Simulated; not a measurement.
Consider In2O3 in the corundum structure (space group R-3c, No. 167; a = 5.5126 Å, c = 14.5353 Å (hexagonal axes)).

Calculations: PBEsol, without spin-orbit coupling.

One change was made to it. Results:

```csv
quantity,base,after
band gap,1.11 eV,1.08 eV
lattice parameter a,5.513 Å,5.521 Å
gap character,"indirect, Γ–S₀ (57 % along) → Γ","indirect, Γ–S₀ (57 % along) → Γ"
```

Task: Which change produced these results?
(A) pressure 7.5 GPa
(B) pressure −1 GPa
(C) pressure −2 GPa
(D) pressure 5 GPa

Result: B, pressure −1 GPa. For comparison, the lattice parameter a in the other runs: pressure 7.5 GPa gives 5.460 Å; pressure 5 GPa gives 5.476 Å; pressure −2 GPa gives 5.530 Å.

Load acts through the strain it causes; cell and atoms are relaxed under it. No phonon test of stability was made. No other phases were tried under pressure.
